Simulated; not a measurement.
B on the C site in 6H silicon carbide: one set of geometries, relaxed with PBE, evaluated (PAW, plane waves to 420 eV, 500 eV under r2SCAN) with PBE, r2SCAN.

Set-up: 144-site cell; 2×2×1 shifted k-points; start: the C(k) site; charged states image-corrected; not converged in cell size; flagged in the runs: a host whose relaxation on this sampling wasn't shown to rest.

| quantity | PBE | r2SCAN |
|---|---|---|
| host gap (eV) | 2.01 | 2.37 |
| ε(0/−1) above the VBM (eV) | 0.32 | 0.36 |
| neutral formation energy against alpha boron, graphite (eV) | 2.30 | 2.55 |
| largest moment on one atom at charge 0 (μB) | 0.10 | 0.12 |

PBE narrows the gap by 0.36 eV against r2SCAN and puts the level shown 0.040 eV lower above the valence-band maximum (from the rounded values). No atom holds more than 0.12 μB in the neutral state, so the hole is spread out under both functionals. Semilocal functionals tend to spread such holes too far, so neither level should be read as the true depth of the acceptor.

The program is a first-principles code.
